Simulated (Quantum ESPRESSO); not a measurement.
Output of a Quantum ESPRESSO run (abridged):

```
     Message from routine setup:
     using ibrav=0 with symmetry is DISCOURAGED, use correct ibrav instead
     G-vector sticks info
     --------------------
     sticks:   dense  smooth     PW     G-vecs:    dense   smooth      PW
     Sum        2503    1261    367                58565    20677    3403

     bravais-lattice index     =            0
     lattice parameter (alat)  =       9.5107  a.u.
     unit-cell volume          =     433.6465 (a.u.)^3
     number of atoms/cell      =            6
     number of atomic types    =            3
     number of electrons       =        68.00
     number of Kohn-Sham states=           41
     kinetic-energy cutoff     =      50.0000  Ry
     charge density cutoff     =     400.0000  Ry
     scf convergence threshold =      1.0E-09
     mixing beta               =       0.2000
     number of iterations used =            8  plain     mixing
     Exchange-correlation=  SLA  PZ   NOGX NOGC
                           (   1   1   0   0   0   0   0)

     crystal axes: (cart. coord. in units of alat)
               a(1) = (   1.000000   0.000000   0.000000 )
               a(2) = (  -0.500000   0.866025   0.000000 )
               a(3) = (   0.000000   0.000000   0.582052 )

     reciprocal axes: (cart. coord. in units 2 pi/alat)
               b(1) = (  1.000000  0.577350 -0.000000 )
               b(2) = (  0.000000  1.154701  0.000000 )
               b(3) = (  0.000000 -0.000000  1.718061 )

     ./y_lda_v1.4.uspp.F.UPF
     Pseudo is Ultrasoft + core correction, Zval = 11.0
     Using radial grid of  885 points,  6 beta functions with:
     Q(r) pseudized with  8 coefficients,  rinner =    1.200   1.200   1.200
                                                       1.200   1.200

     ./co_lda_v1.2.uspp.F.UPF
     Pseudo is Ultrasoft + core correction, Zval = 17.0
     Using radial grid of  863 points,  6 beta functions with:
   [... lines left out ...]
         6        B      tau(   6) = (   0.5000000   0.2886751   0.0000000  )

   Crystallographic axes

     site n.     atom                  positions (cryst. coord.)
         1        Y      tau(   1) = (  0.0000000  0.0000000  0.0000000  )
         2        Co     tau(   2) = (  0.5000000  0.0000000  0.5000000  )
         3        Co     tau(   3) = (  0.5000000  0.5000000  0.5000000  )
         4        Co     tau(   4) = (  0.0000000  0.5000000  0.5000000  )
         5        B      tau(   5) = (  0.3333333  0.6666667  0.0000000  )
         6        B      tau(   6) = (  0.6666667  0.3333333  0.0000000  )

     number of k points=    35  Gaussian smearing, width (Ry)=  0.0200
                       cart. coord. in units 2pi/alat
        k(    1) = (   0.0000000   0.0000000   0.0000000), wk =   0.0030864
        k(    2) = (   0.0000000   0.0000000   0.1908956), wk =   0.0061728
        k(    3) = (   0.0000000   0.0000000   0.3817913), wk =   0.0061728
   [... 32 lines left out ...]

     Dense  grid:    58565 G-vectors     FFT dimensions: (  64,  64,  36)

     Smooth grid:    20677 G-vectors     FFT dimensions: (  45,  45,  25)

     Initial potential from superposition of free atoms

     starting charge      64.9957, renormalised to      68.0000
     Self-consistent Calculation

     iteration #  1     ecut=    50.00 Ry     beta= 0.20
     Davidson diagonalization with overlap

---- Real-time Memory Report at c_bands before calling an iterative solver
           241 MiB given to the printing process from OS
           170 MiB allocation reported by mallinfo(arena+hblkhd)
------------------
     ethr =  1.00E-02,  avg # of iterations =  2.8

     total energy              =    -991.84104833 Ry
     estimated scf accuracy    <      43.81380666 Ry

     total magnetization       =     3.45 Bohr mag/cell
     absolute magnetization    =     4.23 Bohr mag/cell

     iteration #  2     ecut=    50.00 Ry     beta= 0.20
     Davidson diagonalization with overlap

---- Real-time Memory Report at c_bands before calling an iterative solver
           371 MiB given to the printing process from OS
           193 MiB allocation reported by mallinfo(arena+hblkhd)
------------------
     ethr =  1.00E-02,  avg # of iterations =  4.8

     total energy              =   -1000.02588172 Ry
   [... lines left out ...]
------------------
     ethr =  2.21E-12,  avg # of iterations =  3.1

     total energy              =   -1000.87074168 Ry
     estimated scf accuracy    <          2.9E-09 Ry

     total magnetization       =    -0.00 Bohr mag/cell
     absolute magnetization    =     0.00 Bohr mag/cell

     iteration # 24     ecut=    50.00 Ry     beta= 0.20
     Davidson diagonalization with overlap

---- Real-time Memory Report at c_bands before calling an iterative solver
           382 MiB given to the printing process from OS
           203 MiB allocation reported by mallinfo(arena+hblkhd)
------------------
     ethr =  2.21E-12,  avg # of iterations =  3.4

     Magnetic moment per site  (integrated on atomic sphere of radius R)
     atom   1 (R=0.238)  charge=  8.8100  magn=  0.0000
     atom   2 (R=0.169)  charge= 14.6665  magn= -0.0000
     atom   3 (R=0.169)  charge= 14.6665  magn= -0.0000
     atom   4 (R=0.169)  charge= 14.6665  magn= -0.0000
     atom   5 (R=0.169)  charge=  1.9170  magn=  0.0000
     atom   6 (R=0.169)  charge=  1.9170  magn=  0.0000
     End of self-consistent calculation

 ------ SPIN UP ------------

          k = 0.0000 0.0000 0.0000 (  2593 PWs)   bands (ev):

   -77.8166 -77.7906 -77.7906 -41.8434 -41.6574 -41.6574 -41.5628 -41.5370
   -41.5370 -41.2929 -41.2929 -41.2225 -25.3223  -5.4334  -5.4334  -4.7281
     5.3967  10.2127  10.4381  10.4381  12.1042  12.4210  12.7249  13.6628
    13.6628  14.5568  14.5568  15.3536  15.3536  15.5735  15.5735  15.5738
    15.5738  15.8433  16.6403  17.2512  17.7572  17.7572  18.0362  22.6730
    22.6730

     occupation numbers
     1.0000   1.0000   1.0000   1.0000   1.0000   1.0000   1.0000   1.0000
     1.0000   1.0000   1.0000   1.0000   1.0000   1.0000   1.0000   1.0000
     1.0000   1.0000   1.0000   1.0000   1.0000   1.0000   1.0000   1.0000
     1.0000   1.0000   1.0000   1.0000   1.0000   0.9997   0.9997   0.9997
     0.9997   0.9809   0.0192   0.0000   0.0000   0.0000   0.0000   0.0000
     0.0000

          k = 0.0000 0.0000 0.1909 (  2635 PWs)   bands (ev):

   -77.8163 -77.7904 -77.7904 -41.8430 -41.6571 -41.6571 -41.5668 -41.5408
   -41.5408 -41.2926 -41.2926 -41.2222 -25.2961  -5.4067  -5.4067  -4.9560
     5.6043  10.0479  10.6543  10.6543  12.3224  12.4131  12.8195  13.7135
    13.7135  14.0779  14.0779  15.3823  15.3823  15.4312  15.4312  15.7838
    16.0535  16.0535  16.6421  17.2983  17.6730  17.6730  18.0920  21.4628
    21.4628

     occupation numbers
     1.0000   1.0000   1.0000   1.0000   1.0000   1.0000   1.0000   1.0000
     1.0000   1.0000   1.0000   1.0000   1.0000   1.0000   1.0000   1.0000
     1.0000   1.0000   1.0000   1.0000   1.0000   1.0000   1.0000   1.0000
     1.0000   1.0000   1.0000   1.0000   1.0000   1.0000   1.0000   0.9914
     0.8364   0.8364   0.0187   0.0000   0.0000   0.0000   0.0000   0.0000
     0.0000

   [... 33 blocks of this kind left out ...]

 ------ SPIN DOWN ----------

          k = 0.0000 0.0000 0.0000 (  2593 PWs)   bands (ev):

   -77.8166 -77.7907 -77.7907 -41.8434 -41.6575 -41.6575 -41.5629 -41.5370
   -41.5370 -41.2929 -41.2929 -41.2225 -25.3223  -5.4333  -5.4333  -4.7280
   [... lines left out ...]
     0.8364   0.8364   0.0187   0.0000   0.0000   0.0000   0.0000   0.0000
     0.0000

   [... 33 blocks of this kind left out ...]

     the Fermi energy is    16.2419 ev

!    total energy              =   -1000.87074168 Ry
     estimated scf accuracy    <          2.1E-10 Ry
     smearing contrib. (-TS)   =      -0.00902820 Ry
     internal energy E=F+TS    =   -1000.86171348 Ry

     The total energy is F=E-TS. E is the sum of the following terms:
     one-electron contribution =    -590.31158365 Ry
     hartree contribution      =     335.30979172 Ry
     xc contribution           =    -130.22762541 Ry
     ewald contribution        =    -615.63229614 Ry

     total magnetization       =    -0.00 Bohr mag/cell
     absolute magnetization    =     0.00 Bohr mag/cell

     convergence has been achieved in  24 iterations

     Forces acting on atoms (cartesian axes, Ry/au):

     atom    1 type  1   force =     0.00000000    0.00000000   -0.00000000
   [... zero for the other atoms too ...]

     Total force =     0.000000     Total SCF correction =     0.000000

          total   stress  (Ry/bohr**3)                   (kbar)     P=     -100.46
  -0.00080761  -0.00000000   0.00000000         -118.80       -0.00        0.00
  -0.00000000  -0.00080761   0.00000000           -0.00     -118.80        0.00
   0.00000000   0.00000000  -0.00043352            0.00        0.00      -63.77

   JOB DONE.
```

Problem. Reconstruct the input of this run.

Solution. Other spellings and defaults could give the same log, and not every line can be read from it. The input that was run (DFT, LDA (PZ), plane waves, GBRV 1.5 ultrasoft (LDA) pseudopotentials):

```fortran
&CONTROL
    calculation = 'scf'
    prefix = 'pwscf'
    outdir = './out'
    pseudo_dir = './'
    verbosity = 'high'
    tprnfor = .true.
    tstress = .true.
/
&SYSTEM
    ibrav = 0
    celldm(1) = 9.510745622
    nat = 6
    ntyp = 3
    ecutwfc = 50
    ecutrho = 400
    occupations = 'smearing'
    smearing = 'gaussian'
    degauss = 0.019992
    nspin = 2
    starting_magnetization(2) = 0.176
/
&ELECTRONS
    conv_thr = 1.0d-9
    mixing_beta = 0.2
/
ATOMIC_SPECIES
Y     88.9058  y_lda_v1.4.uspp.F.UPF
Co    58.9332  co_lda_v1.2.uspp.F.UPF
B     10.8100  b_lda_v1.4.uspp.F.UPF
CELL_PARAMETERS {alat}
   1.000000000     0.000000000     0.000000000
  -0.500000000     0.866025404     0.000000000
   0.000000000     0.000000000     0.582051611
ATOMIC_POSITIONS {crystal}
Y     0.000000000    0.000000000    0.000000000
Co    0.500000000    0.000000000    0.500000000
Co    0.500000000    0.500000000    0.500000000
Co    0.000000000    0.500000000    0.500000000
B     0.333333333    0.666666667    0.000000000
B     0.666666667    0.333333333    0.000000000
K_POINTS {automatic}
6 6 9  0 0 0
```

The starting cell comes from a database of computed structures (which also holds hypothetical and non-ambient phases and stackings), without a prior relaxation at this level. The starting moments vanished: the run ended non-magnetic, which need not be the lowest state. With a pressure of about -10 GPa the cell is away from its equilibrium volume at this level.
